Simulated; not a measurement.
Consider HgTe in the zinc blende structure (space group F-43m, No. 216).

```
HgTe
1.0
    0.00000     3.28639     3.28639
    3.28639     0.00000     3.28639
    3.28639     3.28639     0.00000
Hg Te
1 1
Direct
  0.00000   0.00000   0.00000
  0.25000   0.25000   0.25000
```

The values are results of Kohn–Sham DFT with the r2SCAN functional, run with PAW and 500 eV plane waves, no SOC, not measurements.

Before the change:

The lattice parameter a is 12.421 bohr and the band gap comes out as zero.

The change: a hydrostatic pressure of 0.9 GPa.

Problem. Estimate the effect on the lattice parameter a and band gap.

Solution. The lattice parameter a decreases by 0.0874 bohr, from 12.421 bohr to 12.333 bohr; the band gap is still zero.

With Hg and Te present, leaving out spin-orbit coupling can change the band edges. Load acts through the strain it causes; cell and atoms are relaxed under it. No phonon test of stability was made. The final runs are not spin-polarised. The zero gap is a property of the material: HgTe is a semimetal whose highest filled and lowest empty levels are degenerate by symmetry at Γ, and hydrostatic pressure keeps that symmetry.
